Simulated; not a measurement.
The reference is AlN in the wurtzite structure (space group P6_3mc, No. 186; a = 3.130 Å, c = 5.018 Å). Axes: x lies along a and z along c of the hexagonal cell.

All numbers come from PBE, spin-orbit coupling left out.

Now apply this change: tensor shear ε_xz = +2.00 % (engineering shear γ = 0.0400); the atoms relax in the strained cell.

Task: Predict the stress tensor and what it implies for the stiffness.

Result: Stress of the strained cell less that of the base (GPa, compression positive):
```
  -0.21    0.00   -4.45
   0.00    0.06    0.00
  -4.45    0.00    0.24
```

Then −Δσ/γ with γ = 2ε = 0.0400 gives secant stiffness values (nonlinear terms included at this strain): C55 ≈ 111 GPa.

As a check, the harmonic strain energy −½ V₀ Δσ:ε is 5.9 meV/atom; the computed energy rise is 5.9 meV/atom.

Whether these cells are dynamically stable was not tested.
